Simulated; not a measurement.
**Point defect Cr_Ga in metastable zinc-blende GaN**

Calculation: PBE, PAW (plane waves to 420 eV). A 2×2×2 supercell of 64 sites was used; the energies come from a 2×2×2 shifted sampling of its zone. Site at the start: the Ga site. Energies of charged states are corrected for periodic images (point charge plus alignment at distant sites). Dielectric constants: PBE linear response of the host. Host gap at this level: 1.54 eV. A cell of this size leaves errors of a few tenths of an eV. The semilocal functional narrows the gap, so deep levels can fall outside it. Spin–orbit coupling is left out, and no Hubbard U is applied to the open shells. Each state is the lowest found from its start.

Formation energies E_f are given with the Fermi level at the valence-band maximum. Chemical conditions: Ga-rich (Δμ(Ga) = 0.00 eV, Δμ(Cr) = -0.75 eV, bounded by CrGa4 (Im-3m); only phases computed here count, gases as isolated molecules at 0 K). Reference phases: Cr: bcc Cr, antiferromagnetic, Ga: alpha gallium.

```
charge         moment (μB)  largest move off a lattice site (Å)  image correction with alignment (eV)  E_f, Ga-rich (eV)  above the lowest spin state (eV)
------  ------------------  -----------------------------------  ------------------------------------  -----------------  --------------------------------
+1                     2.0                                 0.08                                  0.21               0.45                              0.00
+1†     not spin-polarised                                 0.10                                  0.20                  –                              1.00
0†                     3.0                                 0.02                                  0.00               2.33                              0.00
0†                     3.0                                 0.02                                  0.00               2.33                              0.00
−1†                    4.0                                 0.08                                  0.13                  –                              0.00
−1†     not spin-polarised                                 0.04                                  0.11                  –                              1.15
```

† Not settled in this cell, so no level is given, and E_f at charge 0 is no settled value for a localised state: charge +1, not spin-polarised: a level filled in part; charge 0: carriers not clearly localised, level within 0.1 eV of a band edge or past it; charge −1: a level filled in part, level within 0.1 eV of a band edge or past it.

Starting moments that weren't kept: charge 0 began with 1 μB and ended with 3.0.
